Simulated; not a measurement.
Band structure of Lu (P-1, 2 atoms in the cell).

```
CELL_PARAMETERS angstrom
      3.51805     0.00000     0.00000
     -1.75903     3.04672     0.00000
      0.00000     0.00000     5.44608
ATOMIC_POSITIONS crystal
  Lu 0.33342 0.66561 0.25156
  Lu 0.66658 0.33439 0.74844
```

Method of the run: PBE (plane waves, PAW).

Settings: kpoints.mp_grid.grid = 7 7 4; hamiltonian.xc = pbe; hamiltonian.pseudopotentials = {kind: paw} (the program's default PAW files); scf.occupations.method = fermi_dirac; scf.occupations.width = 0.1 eV; kpoints.band_path.npoints = 8.

The starting cell comes from a database of computed structures (which also holds hypothetical and non-ambient phases and stackings), without a prior relaxation at this level. Its atoms were displaced at random from the sites of space group no. 194. Spin-orbit coupling is off.

Levels in eV from the Fermi level, bands 21 to 28:
```csv
point,21,22,23,24,25,26,27,28
Γ,-4.85,-4.84,-4.83,-2.34,0.74,2.18,2.19,2.70
M,-4.85,-4.84,-2.35,-1.37,-0.80,-0.37,1.66,1.83
K,-4.85,-4.85,-1.01,-1.01,-0.65,-0.63,1.32,1.34
A,-4.83,-4.83,-4.33,-4.30,1.22,1.33,2.07,2.07
L,-4.86,-4.86,-2.08,-2.08,0.12,0.13,1.37,1.41
H,-4.85,-4.85,-0.58,-0.58,-0.47,-0.43,0.37,0.37
```

Bands cross the Fermi level along this path, so the cell is metallic at this level.

Keys are those of the program.
